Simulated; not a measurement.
A periodic model of amorphous Si15B15N35:

```
CELL_PARAMETERS angstrom
      9.14233     0.07456    -0.26439
      0.07456     9.03784    -0.13879
     -0.26439    -0.13879     9.81826
ATOMIC_POSITIONS crystal
  Si 0.37125 0.20100 0.56014
  Si 0.44662 0.65267 0.58805
  Si 0.80273 0.37915 0.25988
  Si 0.72647 0.76266 0.68982
  Si 0.28401 0.03238 0.95696
  Si 0.03508 0.34637 0.46730
  Si 0.68197 0.66399 0.39978
  Si 0.42114 0.58770 0.02317
  Si 0.58110 0.34439 0.01012
  Si 0.91622 0.69598 0.16841
  Si 0.37738 0.42267 0.77630
  Si 0.21529 0.75758 0.07741
  Si 0.71964 0.10152 0.08014
  Si 0.07794 0.30094 0.72205
  Si 0.10693 0.50942 0.23523
  B  0.68546 0.87867 0.27514
  B  0.91026 0.02902 0.76507
  B  0.86659 0.55571 0.65636
  B  0.00005 0.14400 0.24512
  B  0.44010 0.93701 0.68133
  B  0.27382 0.07816 0.22921
  B  0.27936 0.42807 0.50106
  B  0.48883 0.14426 0.82359
  B  0.87458 0.76300 0.87406
  B  0.98767 0.94244 0.04728
  B  0.31301 0.31702 0.10852
  B  0.18413 0.45967 0.96998
  B  0.46993 0.95059 0.41103
  B  0.48024 0.90576 0.17251
  B  0.52704 0.44638 0.40777
  N  0.83071 0.63134 0.79402
  N  0.60797 0.86868 0.39868
  N  0.39258 0.00708 0.81718
  N  0.49430 0.60928 0.43229
  N  0.95928 0.42451 0.62464
  N  0.92405 0.25388 0.34088
  N  0.91581 0.06234 0.11925
  N  0.59724 0.16897 0.93161
  N  0.31699 0.15276 0.08902
  N  0.20568 0.37032 0.84515
  N  0.67284 0.46132 0.35569
  N  0.15535 0.46841 0.40141
  N  0.90769 0.79747 0.01431
  N  0.44931 0.25377 0.72102
  N  0.14222 0.10473 0.28114
  N  0.18560 0.26959 0.57279
  N  0.99059 0.14585 0.76330
  N  0.41683 0.34118 0.45096
  N  0.62939 0.96237 0.15405
  N  0.10990 0.70173 0.20394
  N  0.16952 0.39605 0.10377
  N  0.78389 0.75358 0.27294
  N  0.23975 0.61031 0.96317
  N  0.72072 0.29002 0.12230
  N  0.52972 0.79292 0.68334
  N  0.41905 0.01012 0.55041
  N  0.78142 0.65194 0.55745
  N  0.91798 0.50981 0.20159
  N  0.32683 0.52963 0.63457
  N  0.83547 0.89794 0.77704
  N  0.14538 0.92027 0.00424
  N  0.51806 0.49287 0.89323
  N  0.41330 0.77215 0.10175
  N  0.39483 0.98131 0.28162
  N  0.43831 0.41202 0.11090
```

Methods: PBE, scalar-relativistic without spin-orbit coupling; r2SCAN, scalar-relativistic without spin-orbit coupling; HSE06, scalar-relativistic without spin-orbit coupling. Neutral PBE cell, which sets geometry, pressure and energy: sampling: a 2×2×2 Γ-centred mesh; Fermi-Dirac width 0.02 eV; no spin polarisation. Exact exchange is cut at the faces of this 9 Å cell, which leaves hybrid gaps a finite-size error.

A CHGNet melt-quench gave the starting glass, which DFT then relaxed. N atoms were pushed apart during the dynamics, to hinder bonds among them. The hot cell started wider than the set density and was brought back towards it in steps. It is the lowest in DFT energy of 2 quenches. It is a model cell: composition and starting density were chosen by hand, and all elements were melted together. No dispersion term was used. Cooling ran many orders faster than in experiment, which tends to leave more defects and strain. A cell of this size samples the disorder only roughly. The volume was held where the preparation left it and the shape relaxed.

Task: Give the pressure, the energy against reference phases and the spacing of the highest filled and lowest empty levels.

Result: 
```yaml
Pressure on a 2×2×2 Γ-centred mesh: -3.91 GPa
Largest force and stress component on that mesh (the relaxation ran on the zone centre alone): 0.14 eV/Å and 4.0 GPa
Energy relative to beta Si3N4 + bulk hexagonal BN (AA') (lowest mix at this level among the phases computed, not always the ambient ones): 0.504 eV/atom
Level gap on a 2×2×2 Γ-centred mesh (PBE): 1.93 eV
Level gap at the zone centre (PBE): 1.97 eV
Level gap at the zone centre (r2SCAN): 2.37 eV
Level gap at the zone centre (HSE06): 3.20 eV
Distance between the nearest levels spread over more than a fifth of the atoms or a third of the atoms of their main element (six at least) (PBE, zone centre): 2.65 eV
```

Task: At PBE and the zone centre, how localised are the states just below and above the Fermi level (participation number: the atoms over which a state spreads)?

Result: The highest filled state is spread over 3.6 atoms' worth, largest on N45, with weights by element (charge in smoothed Voronoi cells) N 0.84, B 0.13, Si 0.03. The lowest empty state is spread over 11.5 atoms' worth, largest on B20, with weights by element (charge in smoothed Voronoi cells) N 0.35, B 0.35, Si 0.30.

At PBE the levels at the filled edge of the gap are localised (band-tail or defect states), and the nearest spread-out levels lie 2.6 eV apart at the zone centre.

Cut-offs for bonds: Si-Si 2.60 Å, Si-B 2.28 Å, Si-N 2.10 Å, B-B 1.97 Å, B-N 2.00 Å, N-N 1.70 Å. Two cations that share two anions don't count as bonded, nor two that share one unless they lie closer than Si-Si 2.38 Å, Si-B 2.09 Å, B-B 1.80 Å.

A PBE run started with 1 μB on atoms that lack a bond or may hold spare charge lost its moments; other starts weren't tried.
